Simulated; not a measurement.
The parent structure is SnTe in the rock salt structure (space group Fm-3m, No. 225; a = 6.235 Å). Axes: x, y, z lie along the cube axes.

Computed with LDA/PAW, scalar-relativistic without spin-orbit coupling.

One thing is altered: uniaxial strain ε_zz = −1.00 %, all other strain components held at zero, atoms relaxed at fixed cell.

Task: Predict the stress tensor and what it implies for the stiffness.

Result: Stress of the strained cell less that of the base (GPa, compression positive):
```
   0.02    0.00    0.00
   0.00    0.02    0.00
   0.00    0.00    1.56
```

Then −Δσ_ii/ε with ε = -0.0100 gives relaxed-ion elastic constants: C33 ≈ 156 GPa.

Stability against distortions was not tested.
